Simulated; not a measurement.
Point defects in BeO

Base system: a 32-atom supercell of BeO in the wurtzite structure (space group P6_3mc, No. 186; a = 2.6928 Å, c = 4.3729 Å) at its relaxed geometry.

One neutral defect a cell, atoms relaxed at fixed cell.

Level of theory: PBEsol (PAW, scalar-relativistic without spin-orbit coupling).

| variant | largest displacement of a host atom from its site in the perfect cell | total moment of the cell | gap of the supercell | pressure |
|---|---|---|---|---|
| perfect supercell | – | – | 7.51 eV | 0.0 GPa |
| Li interstitial (started 1.57 Å from the nearest host atom) | [?] | 1.0 μB | 0.44 eV | [?] |
| Ba on a Be site | [?] | 0.0 μB | [?] | 25.7 GPa |
| V on a Be site | 0.45 Å | 3.0 μB | 0.24 eV | 11.1 GPa |

Q: What belongs in the blanks?

A: 
- Li interstitial (started 1.57 Å from the nearest host atom), largest displacement of a host atom from its site in the perfect cell: 0.19 Å
- Li interstitial (started 1.57 Å from the nearest host atom), pressure: 8.3 GPa
- Ba on a Be site, largest displacement of a host atom from its site in the perfect cell: 0.68 Å
- Ba on a Be site, gap of the supercell: 5.40 eV

The magnetic state is the one reached from one set of starting moments. With one defect a cell, the moments of its periodic images are all parallel. The cell is small, so the values are those of an ordered compound at a high defect concentration; dilute-limit values will differ. The gaps are read on a Γ-centred 5 × 5 × 5 k-mesh of the supercell. Ba on a Be site has no moment, as expected: Ba²⁺ replaces Be²⁺, and both are closed-shell ions. Where the two band edges lie in opposite spin channels, the gap is a spin-flip gap.
